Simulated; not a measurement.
## Li on the 1x1 (110) surface of bcc W, one in a 1x1 cell, started at the site 'top W'

Level of theory: PBE (plane waves to 420 eV, PAW).

Model: 5-atom slab, 6.6 Å thick at the start under the adsorbate (thin: gaps and levels are the slab's own), 12x12x1 mesh, Fermi-Dirac 0.1 eV, dipole correction, 2 atoms held, the rest relaxed; start symmetry kept, larger cells not searched; no spin, no spin-orbit, no U, no dispersion correction. At the end it is bonded to W. In PBE this state lies 0.45 eV over the lowest of the starts that converged ('bridge W-W (span 3.2 Å)').

```
Property                                                                                                               Result
--------------------------------------------------------------------------------------  -------------------------------------
adsorption energy against an atom of bcc Li                                                                          -0.16 eV
work function of the top face                                                                                         3.89 eV
change of the work function                                                                                          -0.93 eV
change of the step from the bottom to the top vacuum level, against the clean slab                                   -0.89 eV
energy released by relaxation                                                                                        0.060 eV
height of the binding atom over the mean of the host atoms within 0.3 Å of the top one                                2.694 Å
nearest host atom of the binding atom                                                  W at 2.69 Å
largest move of a host atom                                                                                            0.02 Å
cost                                                                                             very roughly 40 core-seconds
```

A negative adsorption energy means that the adsorbate is more stable on the surface than in its reference.
